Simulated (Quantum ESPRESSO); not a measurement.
## A self-consistent single point of Bi2S3 (Pnma, 20 atoms in the cell) with Quantum ESPRESSO

Method of the run: PBE, GBRV 1.5 ultrasoft (PBE) pseudopotentials (plane waves; Quantum ESPRESSO).

The input file:

```fortran
&CONTROL
 calculation = 'scf'
 prefix = 'run'
 outdir = './work'
 pseudo_dir = './'
 verbosity = 'high'
 tprnfor = .true.
 tstress = .true.
/
&SYSTEM
 ibrav = 8
 celldm(1) = 21.7290593077
 celldm(2) = 0.344827592205
 celldm(3) = 0.962654333952
 nat = 20
 ntyp = 2
 ecutwfc = 40
 ecutrho = 200
 occupations = 'fixed'
 nbnd = 100
/
&ELECTRONS
 conv_thr = 1.0d-9
 mixing_beta = 0.3
/
ATOMIC_SPECIES
Bi   208.9804  bi_pbe_v1.uspp.F.UPF
S     32.0600  s_pbe_v1.4.uspp.F.UPF
ATOMIC_POSITIONS {angstrom}
Bi    0.2017990786    0.9912520000    3.6122910730
Bi   11.2967239214    2.9737560000    7.4568119270
Bi    5.5474624213    2.9737560000    9.1468425730
Bi    5.9510605786    0.9912520000    1.9222604270
Bi    1.7991738938    2.9737560000    0.3612955219
Bi    9.6993491062    0.9912520000   10.7078074781
Bi    3.9500876062    0.9912520000    5.8958470219
Bi    7.5484353938    2.9737560000    5.1732559781
S     5.1949177062    2.9737560000    4.1094044888
S     6.3036052938    0.9912520000    6.9596985113
S     0.5543437938    0.9912520000    9.6439559887
S    10.9441792062    2.9737560000    1.4251470112
S     1.3982203968    2.9737560000    4.9097006357
S    10.1003026032    0.9912520000    6.1594023643
S     4.3510411032    0.9912520000   10.4442521357
S     7.1474818968    2.9737560000    0.6248508644
S     8.1713103847    0.9912520000    3.4165893320
S     3.3272126153    2.9737560000    7.6525136680
S     9.0764741153    2.9737560000    8.9511408320
S     2.4220488847    0.9912520000    2.1179621680
K_POINTS {automatic}
2 4 2  0 0 0
```

Log, with long lists cut:

```
     G-vector sticks info
     --------------------
     sticks:   dense  smooth     PW     G-vecs:    dense   smooth      PW
     Sum        2589    2077    595               162599   116393   18019

     bravais-lattice index     =            8
     lattice parameter (alat)  =      21.7291  a.u.
     unit-cell volume          =    3405.6119 (a.u.)^3
     number of atoms/cell      =           20
     number of atomic types    =            2
     number of electrons       =       192.00
     number of Kohn-Sham states=          100
     kinetic-energy cutoff     =      40.0000  Ry
     charge density cutoff     =     200.0000  Ry
     scf convergence threshold =      1.0E-09
     mixing beta               =       0.3000
     number of iterations used =            8  plain     mixing
     Exchange-correlation=  SLA  PW   PBX  PBC
                           (   1   4   3   4   0   0   0)

     crystal axes: (cart. coord. in units of alat)
               a(1) = (   1.000000   0.000000   0.000000 )
               a(2) = (   0.000000   0.344828   0.000000 )
               a(3) = (   0.000000   0.000000   0.962654 )

     reciprocal axes: (cart. coord. in units 2 pi/alat)
               b(1) = (  1.000000  0.000000  0.000000 )
               b(2) = (  0.000000  2.900000  0.000000 )
               b(3) = (  0.000000  0.000000  1.038794 )

     ./bi_pbe_v1.uspp.F.UPF
     Pseudo is Ultrasoft + core correction, Zval = 15.0
     Using radial grid of  899 points,  6 beta functions with:
     Q(r) pseudized with  6 coefficients,  rinner =    1.000   1.000   1.000
                                                       1.000   1.000

     ./s_pbe_v1.4.uspp.F.UPF
     Pseudo is Ultrasoft + core correction, Zval =  6.0
     Using radial grid of  907 points,  6 beta functions with:
     Q(r) pseudized with  8 coefficients,  rinner =    1.300   1.300   1.300
                                                       1.300   1.300

   [... lines left out ...]
                       cart. coord. in units 2pi/alat
        k(    1) = (   0.0000000   0.0000000   0.0000000), wk =   0.1250000
        k(    2) = (   0.0000000   0.0000000  -0.5193972), wk =   0.1250000
        k(    3) = (   0.0000000   0.7250000   0.0000000), wk =   0.2500000
        k(    4) = (   0.0000000   0.7250000  -0.5193972), wk =   0.2500000
        k(    5) = (   0.0000000  -1.4500000   0.0000000), wk =   0.1250000
        k(    6) = (   0.0000000  -1.4500000  -0.5193972), wk =   0.1250000
        k(    7) = (  -0.5000000   0.0000000   0.0000000), wk =   0.1250000
        k(    8) = (  -0.5000000   0.0000000  -0.5193972), wk =   0.1250000
        k(    9) = (  -0.5000000   0.7250000   0.0000000), wk =   0.2500000
        k(   10) = (  -0.5000000   0.7250000  -0.5193972), wk =   0.2500000
        k(   11) = (  -0.5000000  -1.4500000   0.0000000), wk =   0.1250000
        k(   12) = (  -0.5000000  -1.4500000  -0.5193972), wk =   0.1250000

     Dense  grid:   162599 G-vectors     FFT dimensions: ( 100,  36,  96)

     Smooth grid:   116393 G-vectors     FFT dimensions: (  90,  32,  90)

     Initial potential from superposition of free atoms

     starting charge     183.9992, renormalised to     192.0000

     negative rho (up, down):  3.545E-01 0.000E+00
     Self-consistent Calculation

     iteration #  1     ecut=    40.00 Ry     beta= 0.30
     Davidson diagonalization with overlap

---- Real-time Memory Report at c_bands before calling an iterative solver
           587 MiB given to the printing process from OS
           473 MiB allocation reported by mallinfo(arena+hblkhd)
------------------
     ethr =  1.00E-02,  avg # of iterations =  2.3

     negative rho (up, down):  3.383E-01 0.000E+00

     total energy              =   -1771.42517178 Ry
     estimated scf accuracy    <       4.47999372 Ry

     iteration #  2     ecut=    40.00 Ry     beta= 0.30
     Davidson diagonalization with overlap

---- Real-time Memory Report at c_bands before calling an iterative solver
           986 MiB given to the printing process from OS
           541 MiB allocation reported by mallinfo(arena+hblkhd)
------------------
     ethr =  2.33E-03,  avg # of iterations =  2.0

     negative rho (up, down):  3.335E-01 0.000E+00

     total energy              =   -1771.72341651 Ry
   [... lines left out ...]
     estimated scf accuracy    <       0.11602019 Ry

   [... 12 blocks of this kind left out ...]

     iteration # 16     ecut=    40.00 Ry     beta= 0.30
     Davidson diagonalization with overlap

---- Real-time Memory Report at c_bands before calling an iterative solver
          1017 MiB given to the printing process from OS
           569 MiB allocation reported by mallinfo(arena+hblkhd)
------------------
     ethr =  3.74E-12,  avg # of iterations =  4.1

     negative rho (up, down):  3.402E-01 0.000E+00

     total energy              =   -1771.86892137 Ry
     estimated scf accuracy    <          3.4E-09 Ry

     iteration # 17     ecut=    40.00 Ry     beta= 0.30
     Davidson diagonalization with overlap

---- Real-time Memory Report at c_bands before calling an iterative solver
          1017 MiB given to the printing process from OS
           569 MiB allocation reported by mallinfo(arena+hblkhd)
------------------
     ethr =  1.79E-12,  avg # of iterations =  2.3

     negative rho (up, down):  3.402E-01 0.000E+00
     End of self-consistent calculation

          k = 0.0000 0.0000 0.0000 ( 14603 PWs)   bands (ev):

   -14.8238 -14.8237 -14.8185 -14.8183 -14.8103 -14.8095 -14.8067 -14.8060
   -14.7972 -14.7964 -14.7934 -14.7925 -14.7913 -14.7906 -14.7886 -14.7885
   -14.7855 -14.7845 -14.7834 -14.7825 -14.7798 -14.7777 -14.7756 -14.7726
   -14.7687 -14.7687 -14.7640 -14.7634 -14.7619 -14.7615 -14.7602 -14.7591
   -14.7588 -14.7568 -14.7516 -14.7498 -14.7496 -14.7491 -14.7476 -14.7469
    -6.4033  -6.0768  -5.5566  -5.4626  -5.4547  -5.1116  -4.5340  -4.1552
    -4.0340  -3.8922  -3.7465  -3.6896  -1.9002  -1.7471  -1.6667  -1.2183
    -1.1836  -1.1454  -0.1099   0.5543   3.3242   3.6830   3.9278   4.0508
     4.5495   4.6699   4.7449   4.7464   4.9503   4.9809   5.3787   5.3904
     5.3974   5.5610   5.6915   5.7130   5.7584   5.8257   6.0182   6.1930
     6.2803   6.6294   6.6734   6.7342   6.7624   6.8834   6.8866   6.9105
     6.9409   6.9988   7.1868   7.2573   7.4975   7.5121   7.5272   7.5897
     9.2370   9.4437   9.5975   9.9008

     occupation numbers
     1.0000   1.0000   1.0000   1.0000   1.0000   1.0000   1.0000   1.0000
     1.0000   1.0000   1.0000   1.0000   1.0000   1.0000   1.0000   1.0000
     1.0000   1.0000   1.0000   1.0000   1.0000   1.0000   1.0000   1.0000
     1.0000   1.0000   1.0000   1.0000   1.0000   1.0000   1.0000   1.0000
     1.0000   1.0000   1.0000   1.0000   1.0000   1.0000   1.0000   1.0000
     1.0000   1.0000   1.0000   1.0000   1.0000   1.0000   1.0000   1.0000
     1.0000   1.0000   1.0000   1.0000   1.0000   1.0000   1.0000   1.0000
     1.0000   1.0000   1.0000   1.0000   1.0000   1.0000   1.0000   1.0000
     1.0000   1.0000   1.0000   1.0000   1.0000   1.0000   1.0000   1.0000
     1.0000   1.0000   1.0000   1.0000   1.0000   1.0000   1.0000   1.0000
     1.0000   1.0000   1.0000   1.0000   1.0000   1.0000   1.0000   1.0000
     1.0000   1.0000   1.0000   1.0000   1.0000   1.0000   1.0000   1.0000
     0.0000   0.0000   0.0000   0.0000

          k = 0.0000 0.0000-0.5194 ( 14574 PWs)   bands (ev):

   -14.8231 -14.8231 -14.8194 -14.8194 -14.8097 -14.8097 -14.8063 -14.8063
   [... lines left out ...]
     highest occupied, lowest unoccupied level (ev):     7.6952    9.2370
!    total energy              =   -1771.86892137 Ry
   [... lines left out ...]
     atom    9 type  2   force =    -0.00907469    0.00000000   -0.00624807
     atom   10 type  2   force =     0.00907469   -0.00000000    0.00624807
     atom   11 type  2   force =     0.00907469   -0.00000000   -0.00624807
     atom   12 type  2   force =    -0.00907469    0.00000000    0.00624807
     atom   13 type  2   force =     0.00945195   -0.00000000    0.00622944
     atom   14 type  2   force =    -0.00945195    0.00000000   -0.00622944
     atom   15 type  2   force =    -0.00945195   -0.00000000    0.00622944
     atom   16 type  2   force =     0.00945195   -0.00000000   -0.00622944
     atom   17 type  2   force =     0.01163668    0.00000000   -0.00456778
     atom   18 type  2   force =    -0.01163668    0.00000000    0.00456778
     atom   19 type  2   force =    -0.01163668    0.00000000   -0.00456778
     atom   20 type  2   force =     0.01163668    0.00000000    0.00456778

     Total force =     0.055234     Total SCF correction =     0.000021

     negative rho (up, down):  3.402E-01 0.000E+00
          total   stress  (Ry/bohr**3)                   (kbar)     P=       26.72
   0.00017836   0.00000000   0.00000000           26.24        0.00        0.00
   0.00000000   0.00019510   0.00000000            0.00       28.70        0.00
   0.00000000   0.00000000   0.00017155            0.00        0.00       25.24

   JOB DONE.
```

The run converged in 17 iterations.

The starting cell comes from a database of computed structures (which also holds hypothetical and non-ambient phases and stackings), without a prior relaxation at this level. Its lattice was rescaled by a random factor within 2.5 % of one. Spin-orbit coupling is off. Another mesh or the band path of this cell gives a smaller gap, so this value is not converged in the mesh.

Cost on one core of a shared machine: roughly 9 min.
